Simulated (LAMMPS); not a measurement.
Dislocation glide with the stress varied; first case: a periodic row of edge dislocations in Fe (bcc), 140 Å apart on the (-110) plane, under a shear stress of 50 MPa at 300 K (21696 atoms).

Computed with classical MD, pair style eam/fs, file VFe_mm.eam.fs, run in LAMMPS.

```
stress (MPa)        speed         drag
------------  -----------  -----------
50            209 ± 7 m/s  5.9e-5 Pa s
100           478 ± 5 m/s  5.2e-5 Pa s
200           964 ± 4 m/s  5.1e-5 Pa s
```

The drag is τ b / v (stress times Burgers vector length over speed). It does not grow with speed over these rows: it is nearly the same at 100 and 200 MPa, and somewhat higher at 50 MPa.

The ± values are statistical; the model's systematic error is not in them.
